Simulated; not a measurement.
```xyz
37
Lattice="5.4954 0.0000 0.0000 -2.7477 4.7591 0.0000 0.0000 0.0000 34.9720" Properties=species:S:1:pos:R:3 pbc="T T T"
Hf     0.9157     1.5860     9.2060
Hf     0.9164     4.7591     9.2060
Hf    -1.8320     3.1732     9.2060
N     -0.9160     4.7592    10.5108
N      1.8320     3.1728    10.5108
N     -0.9159     1.5862    10.5108
Hf     0.0000     0.0000    11.7634
Hf     0.0000     3.1728    11.7620
Hf     2.7477     1.5864    11.7649
N      0.9191     1.5863    13.1132
N      0.9143     4.7620    13.1132
N     -1.8335     3.1700    13.1132
Hf    -0.9186     4.7514    14.4686
Hf     1.8265     3.1789    14.4686
Hf    -0.9079     1.5879    14.4686
N      0.0000     0.0000    15.7368
N      0.0000     3.1728    15.7319
N      2.7477     1.5864    15.6775
Hf     0.9583     1.5910    17.0434
Hf     0.8907     4.7935    17.0434
Hf    -1.8490     3.1337    17.0434
Ru    -1.3181     4.1222    19.3451
Ru    -0.1632     1.5565    19.3451
Ru     1.4813     3.8396    19.3451
Ru     2.7477     1.5864    19.3491
Ru     0.0000     0.0000    21.4806
Ru    -1.3745     2.4108    21.4785
Ru     2.7751    -0.0150    21.4785
Ru     1.3471     2.3633    21.4785
Ru    -1.3738     3.9659    23.5774
Ru     0.0000     1.5864    23.5774
Ru     1.3738     3.9659    23.5774
Ru     2.7477     1.5864    23.5588
Ru     0.0000     0.0000    25.6140
Ru    -1.3738     2.3796    25.6129
Ru     2.7477     0.0000    25.6129
Ru     1.3738     2.3796    25.6129
```

Calculation: PBE+D3(BJ) (plane waves to 420 eV, PAW). Spin–orbit coupling is left out; the runs are not spin-polarised. Its k-point mesh 7×7×1, Fermi–Dirac width 0.05 eV. A dipole correction is on.

Q: Name the layers and their stacking, and give its binding.

A: Ru-slab (2×2) on HfN(111), Hf-ended-slab (√3×√3), started at antiparallel, shifted by (2/3,1/3) (layers strained to one cell); the local minimum reached from a spacing of 2.7 Å, and another start can end elsewhere.
* **step of the vacuum level across the stack (top less bottom)**: +0.46 eV
* **interaction energy of the frozen layers**: -400.0 meV/Å²
* **interaction energy without the D3 term at this geometry**: -316.6 meV/Å²
* **work functions of the lower and upper faces**: 4.48 and 4.95 eV
